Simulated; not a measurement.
## HgSe: energy against strain

HgSe (zinc blende, F-43m, 30.664 Å³/atom at rest, cube axes along x, y and z) under a strain ε along a cube axis (axis z), the other axes held. PBE in a plane-wave DFT program (PAW, default set), 420 eV, 13×13×13 Γ-centred mesh, Fermi-Dirac smearing 0.05 eV; ions are relaxed within the symmetry of each cell.

Here s stands for strain and y for E less E0.

| strain (%) | E less E0 (meV/atom) |
|---|---|
| -1.50 | 1.14 |
| -1.00 | 0.50 |
| -0.50 | 0.13 |
| 0.00 | 0.00 |
| 0.50 | 0.13 |
| 1.00 | 0.50 |
| 1.50 | 1.12 |
| 3.00 | ? |

### Question
Fit y against s with a parabola, and predict the withheld value at s = 3.00.

### Answer
Least squares gives y = 0.002 - 0.0043·s + 0.5010·s². Residuals (row less fit): 0.004, -0.007, 0.001, -0.002, 0.005, 0.001, -0.003; standard error 0.005 (degrees of freedom: 4). Twice the quadratic coefficient over the volume, 2 × 0.5010 meV × 10⁴ × 0.1602 / 30.664 Å³, is the elastic constant C11 = 52 ± 0.2 GPa. At the withheld row, y = 0.002 - 0.0043 × 3.0 + 0.5010 × 3.0² = 4.498 meV/atom. The calculation gives 4.39 meV/atom, 0.108 meV/atom below the prediction (2.5 % of the range of y in the table). The row lies outside the fitted rows, so this is an extrapolation. The fitted rows scatter only by rounding.

One order more, fitted to all 13 runs of the series, follows each within 0.01, so the miss is the next term of a smooth law. This level leaves no gap over 0.05 eV at strain -1.50, -1.00, -0.50, 0.00, 0.50, 1.00, 1.50, 3.00, where the mesh may be coarse. Rows are the converged runs of the series near zero and its far end; series whose fitted rows scatter by over a few per cent of the range, as at a crossing or softening among them, aren't shown in this form. Most that stay on the fit to the last digits aren't either.
